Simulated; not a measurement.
## Convergence series on Cr2CoTe4 (C2/m, 7 atoms in the cell)

```
Cr2CoTe4
1.0
    6.68777    -2.01605     0.00000
    6.68777     2.01605     0.00000
   -3.48268     0.00000     5.97955
Cr Co Te
2 1 4
Direct
  0.25746   0.25746   0.27598
  0.74254   0.74254   0.72402
  0.00000   0.00000   0.00000
  0.11441   0.11441   0.44611
  0.88559   0.88559   0.55389
  0.37300   0.37300   0.03005
  0.62700   0.62700   0.96995
```
Moments meant for the start (each program seeds them in its own way; μB, in the order of the atoms Cr Cr Co Te Te Te Te): 3.0 3.0 3.0 0.0 0.0 0.0 0.0.

Method of the run: LDA (PW92), PAW files made with PBE (plane waves).

The starting cell comes from a database of computed structures (which also holds hypothetical and non-ambient phases and stackings), without a prior relaxation at this level. Its lattice was rescaled by a random factor within 2.5 % of one. The magnetic order is the one reached from the typed start; others were not searched systematically. In the base run, with a pressure of about -8 GPa the cell is away from its equilibrium volume at this level. The program's pressure includes its estimate of the finite-basis (Pulay) stress. The base run's mesh (4 4 3, run 6) stands for a supercell whose shortest vector is 16 Å.

Held fixed: hamiltonian.xc = lda; hamiltonian.pseudopotentials = {kind: paw} (the program's default PAW files); magnetization.spin_polarized = true; scf.occupations.method = cold; scf.occupations.width = 0.2 eV.

The magnetic state is not the same in all runs (site moments differ, or a search went on to a lower state), so steps between rows are not convergence errors alone.

The k-point mesh (kpoints.mp_grid.grid) was refined from run 1 to run 10, over 1 1 1, 2 2 1, 2 2 2, 3 3 2, 4 4 2, 4 4 3, 5 5 3, 6 6 4, 7 7 5, 8 8 6; energies are per atom, relative to the last run.

```
run  ΔF (meV/atom)  pressure (GPa)  largest force (eV/Å)  size of the net moment (μB/atom)  k-points  iterations
---  -------------  --------------  --------------------  --------------------------------  --------  ----------
1           1350.3            0.51                 1.720                              1.03         1          31
2             -2.2           -8.66                 0.548                              0.83         3          28
3             35.4           -8.41                 0.539                              0.77         6          27
4              3.0           -7.79                 0.349                              1.01         8          22
5            -0.72           -7.97                 0.383                              0.99        14          22
6             0.64           -7.91                 0.396                              1.00        17          22
7             0.47           -7.91                 0.396                              1.01        24          21
8            -0.37           -7.92                 0.396                              1.01        47          19
9            -0.07           -7.91                 0.394                              1.01        72          19
10            0.00           -7.91                 0.396                              1.01       114          21
```

Keys are those of the program.
